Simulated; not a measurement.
**Effective masses and thermopower of ZnTe under load (space group Imm2)**

Here is the system:

```xyz
2
Lattice="-0.0228 3.0112 3.0570 3.0112 -0.0228 3.0570 2.9884 2.9884 0.0000" Properties=species:S:1:pos:R:3 pbc="T T T"
Zn     2.9884     2.9884     3.0649
Te     1.4942     1.4942     1.5206
```

The numbers are results of PBEsol with spin-orbit coupling, rigid bands (plane waves, PAW), not measurements. Condition of this run: uniaxial stress along [110] of 1 GPa (compression positive) (the target of the relaxation). How the cell was made: cell and atoms relaxed with PBEsol, then loaded as said.

```yaml
band_gap: 0.94 eV
electron conductivity mass (300 K, dilute): 0.088 mₑ
hole conductivity mass (300 K, dilute): 0.33 (x), 0.33 (y), 0.48 (z) mₑ
effective density of states N_c (300 K): 6.1e17 cm⁻³
effective density of states N_v (300 K): 5.6e18 cm⁻³
density_of_states_mass_electrons: 0.084 mₑ
density_of_states_mass_holes: 0.37 mₑ
Seebeck coefficient, n-type 1e19 cm⁻³, 300 K: -58 μV/K
Seebeck coefficient, p-type 1e19 cm⁻³, 300 K: 224 μV/K
best p-type power factor at 300 K for τ = 10 fs (best axis; densities from 1e16 to 1e21 cm⁻³ tried, whether or not they can be reached): 5.0 μW/(cm·K²) at 1e20 cm⁻³
```

Rigid bands; masses and Seebeck coefficients take one relaxation time τ for all states and one kind of carrier; polarons and phonon drag are left out.
